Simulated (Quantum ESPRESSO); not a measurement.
## Worked example: self-consistent single point of P (R-3m, 2 atoms in the cell) in Quantum ESPRESSO

Level of theory: LDA (PZ), GBRV 1.5 ultrasoft (LDA) pseudopotentials (plane waves; Quantum ESPRESSO).

Input:

```fortran
&CONTROL
 calculation = 'scf'
 prefix = 'P'
 outdir = './tmp'
 pseudo_dir = './'
 verbosity = 'high'
 tprnfor = .true.
 tstress = .true.
/
&SYSTEM
 ibrav = 0
 celldm(1) = 7.03233360
 nat = 2
 ntyp = 1
 ecutwfc = 40
 ecutrho = 200
 occupations = 'smearing'
 smearing = 'gaussian'
 degauss = 0.0073499
/
&ELECTRONS
 conv_thr = 1.0e-11
 mixing_beta = 0.5
/
ATOMIC_SPECIES
P     30.9738  p_lda_v1.5.uspp.F.UPF
ATOMIC_POSITIONS {crystal}
P     0.22708000    0.22708000    0.22708000
P     0.77292000    0.77292000    0.77292000
K_POINTS {automatic}
11 11 11  0 0 0
CELL_PARAMETERS {alat}
   0.46512742     0.26854144     0.84352948
  -0.46512742     0.26854144     0.84352948
   0.00000000    -0.53708288     0.84352948
```

Log, with long lists cut:

```
     Message from routine setup:
     using ibrav=0 with symmetry is DISCOURAGED, use correct ibrav instead
     G-vector sticks info
     --------------------
     sticks:   dense  smooth     PW     G-vecs:    dense   smooth      PW
     Sum         647     521    181                10515     7493    1501

     bravais-lattice index     =            0
     lattice parameter (alat)  =       7.0323  a.u.
     unit-cell volume          =     219.8534 (a.u.)^3
     number of atoms/cell      =            2
     number of atomic types    =            1
     number of electrons       =        10.00
     number of Kohn-Sham states=            9
     kinetic-energy cutoff     =      40.0000  Ry
     charge density cutoff     =     200.0000  Ry
     scf convergence threshold =      1.0E-11
     mixing beta               =       0.5000
     number of iterations used =            8  plain     mixing
     Exchange-correlation=  SLA  PZ   NOGX NOGC
                           (   1   1   0   0   0   0   0)

     crystal axes: (cart. coord. in units of alat)
               a(1) = (   0.465127   0.268541   0.843529 )
               a(2) = (  -0.465127   0.268541   0.843529 )
               a(3) = (   0.000000  -0.537083   0.843529 )

     reciprocal axes: (cart. coord. in units 2 pi/alat)
               b(1) = (  1.074974  0.620637  0.395165 )
               b(2) = ( -1.074974  0.620637  0.395165 )
               b(3) = (  0.000000 -1.241273  0.395165 )

     ./p_lda_v1.5.uspp.F.UPF
     Pseudo is Ultrasoft + core correction, Zval =  5.0
     Using radial grid of  903 points,  6 beta functions with:
     Q(r) pseudized with  8 coefficients,  rinner =    1.300   1.300   1.300
                                                       1.300   1.300

     atomic species   valence    mass     pseudopotential
     P                 5.00    30.97380     P ( 1.00)

     12 Sym. Ops., with inversion, found

   Cartesian axes

     site n.     atom                  positions (alat units)
         1        P      tau(   1) = (   0.0000000   0.0000000   0.5746460  )
         2        P      tau(   2) = (   0.0000000   0.0000000   1.9559424  )

   Crystallographic axes

     site n.     atom                  positions (cryst. coord.)
         1        P      tau(   1) = (  0.2270800  0.2270800  0.2270800  )
         2        P      tau(   2) = (  0.7729200  0.7729200  0.7729200  )

     number of k points=   146  Gaussian smearing, width (Ry)=  0.0073
                       cart. coord. in units 2pi/alat
        k(    1) = (   0.0000000   0.0000000   0.0000000), wk =   0.0015026
        k(    2) = (   0.0000000  -0.1128430   0.0359241), wk =   0.0090158
        k(    3) = (   0.0000000  -0.2256861   0.0718482), wk =   0.0090158
   [... 143 lines left out ...]

     Dense  grid:    10515 G-vectors     FFT dimensions: (  32,  32,  32)

     Smooth grid:     7493 G-vectors     FFT dimensions: (  30,  30,  30)

     Initial potential from superposition of free atoms

     starting charge       9.9997, renormalised to      10.0000

     Self-consistent Calculation

     iteration #  1     ecut=    40.00 Ry     beta= 0.50
     Davidson diagonalization with overlap

---- Real-time Memory Report at c_bands before calling an iterative solver
            79 MiB given to the printing process from OS
            32 MiB allocation reported by mallinfo(arena+hblkhd)
------------------
     ethr =  1.00E-02,  avg # of iterations =  5.4

     Threshold (ethr) on eigenvalues was too large:
     Diagonalizing with lowered threshold

     Davidson diagonalization with overlap

---- Real-time Memory Report at c_bands before calling an iterative solver
           101 MiB given to the printing process from OS
            62 MiB allocation reported by mallinfo(arena+hblkhd)
------------------
     ethr =  1.80E-04,  avg # of iterations =  3.0

     total energy              =     -31.12562056 Ry
     estimated scf accuracy    <       0.01850694 Ry

     iteration #  2     ecut=    40.00 Ry     beta= 0.50
     Davidson diagonalization with overlap

---- Real-time Memory Report at c_bands before calling an iterative solver
           103 MiB given to the printing process from OS
            63 MiB allocation reported by mallinfo(arena+hblkhd)
------------------
     ethr =  1.85E-04,  avg # of iterations =  1.0

     total energy              =     -31.12492550 Ry
     estimated scf accuracy    <       0.00389003 Ry

     iteration #  3     ecut=    40.00 Ry     beta= 0.50
     Davidson diagonalization with overlap

---- Real-time Memory Report at c_bands before calling an iterative solver
           103 MiB given to the printing process from OS
            64 MiB allocation reported by mallinfo(arena+hblkhd)
------------------
     ethr =  3.89E-05,  avg # of iterations =  1.6

     total energy              =     -31.12505469 Ry
     estimated scf accuracy    <       0.00002496 Ry

   [... 5 blocks of this kind left out ...]

     iteration #  9     ecut=    40.00 Ry     beta= 0.50
     Davidson diagonalization with overlap

---- Real-time Memory Report at c_bands before calling an iterative solver
           105 MiB given to the printing process from OS
            65 MiB allocation reported by mallinfo(arena+hblkhd)
------------------
     ethr =  2.12E-13,  avg # of iterations =  5.2

     total energy              =     -31.12516425 Ry
     estimated scf accuracy    <          1.2E-11 Ry

     iteration # 10     ecut=    40.00 Ry     beta= 0.50
     Davidson diagonalization with overlap

---- Real-time Memory Report at c_bands before calling an iterative solver
           105 MiB given to the printing process from OS
            65 MiB allocation reported by mallinfo(arena+hblkhd)
------------------
     ethr =  1.23E-13,  avg # of iterations =  2.1

     End of self-consistent calculation

          k = 0.0000 0.0000 0.0000 (   929 PWs)   bands (ev):

    -6.5811   6.1394   6.7204   6.9598   6.9598  11.0893  12.4153  12.4153
    15.5707

     occupation numbers
     1.0000   1.0000   1.0000   1.0000   1.0000   0.0000   0.0000   0.0000
     0.0000

          k = 0.0000-0.1128 0.0359 (   943 PWs)   bands (ev):

    -6.4484   5.0299   6.6733   6.8543   7.5288  11.4466  12.3827  12.3938
    14.7596

     occupation numbers
     1.0000   1.0000   1.0000   1.0000   1.0000   0.0000   0.0000   0.0000
     0.0000

   [... 144 blocks of this kind left out ...]

     the Fermi energy is     9.8531 ev

!    total energy              =     -31.12516425 Ry
     estimated scf accuracy    <          3.0E-13 Ry
     smearing contrib. (-TS)   =      -0.00012923 Ry
     internal energy E=F+TS    =     -31.12503502 Ry

     The total energy is F=E-TS. E is the sum of the following terms:
     one-electron contribution =       8.72709032 Ry
     hartree contribution      =       1.28035767 Ry
     xc contribution           =     -11.88075437 Ry
     ewald contribution        =     -29.25172864 Ry

     convergence has been achieved in  10 iterations

     Forces acting on atoms (cartesian axes, Ry/au):

     atom    1 type  1   force =     0.00000000   -0.00000000    0.00706114
     atom    2 type  1   force =     0.00000000    0.00000000   -0.00706114

     Total force =     0.009986     Total SCF correction =     0.000001

          total   stress  (Ry/bohr**3)                   (kbar)     P=      -37.37
  -0.00023746   0.00000000   0.00000000          -34.93        0.00        0.00
   0.00000000  -0.00023746  -0.00000000            0.00      -34.93       -0.00
   0.00000000  -0.00000000  -0.00028727            0.00       -0.00      -42.26

   JOB DONE.
```

The run converged in 10 iterations.

The starting cell comes from a database of computed structures (which also holds hypothetical and non-ambient phases and stackings), without a prior relaxation at this level. Its lattice was rescaled by up to half a per cent. With a pressure of about -4 GPa the cell is away from its equilibrium volume at this level.
